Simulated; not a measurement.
Start of a relaxation of In(As,Sb) alloy cell In8As5Sb3 (zinc blende start), prepared with a machine-learned potential:

```xyz
16
Lattice="0.0017 6.3571 6.3563 6.3563 0.0025 6.3555 6.3551 6.3551 0.0037" Properties=species:S:1:pos:R:3 pbc="T T T"
In     0.0767     0.0755    -0.0815
In     3.0048     3.1943     0.0081
In     3.1086     0.1020     3.2687
In     6.4307     3.0931     3.2691
In     0.1666     3.1704     3.1689
In     2.9811     6.3447     3.1743
In     3.1107     3.1121     6.2736
In     6.5541     6.3496     6.3625
As     1.5939     1.5603     1.5843
Sb     4.8007     4.7781     1.6087
As     4.7696     1.5932     4.7796
As     7.9484     4.7653     4.7255
As     1.5752     4.7577     4.7994
Sb     4.7665     7.9390     4.7844
Sb     4.7479     4.7858     7.9521
As     7.9514     7.9885     7.9445
```

All values below come from PBE (plane waves to 420 eV, PAW). No spin–orbit coupling. Its k-point mesh 4×4×4, Fermi–Dirac width 0.01 eV.

Held fixed: nothing of the cell; free forces relaxed under 0.03 eV/Å.

Q: What does it relax into, and how much energy is released?

A: The energy falls by 0.162 eV, and the end has space group P1.

```xyz
16
Lattice="-0.0080 6.3459 6.3471 6.3767 -0.0048 6.3439 6.3760 6.3420 -0.0041" Properties=species:S:1:pos:R:3 pbc="T T T"
In     0.0361     0.0483    -0.0448
In     3.0717     3.1712    -0.0017
In     3.1567     0.0491     3.2212
In     6.4130     3.1232     3.2205
In     0.1131     3.1710     3.1751
In     3.0633     6.3442     3.1740
In     3.1498     3.1270     6.3000
In     6.4957     6.3437     6.3439
As     1.5949     1.5757     1.5890
Sb     4.7700     4.7593     1.5889
As     4.7832     1.5874     4.7633
As     7.9735     4.7573     4.7454
As     1.5870     4.7597     4.7753
Sb     4.7776     7.9290     4.7614
Sb     4.7921     4.7611     7.9344
As     7.9673     7.9441     7.9333
```
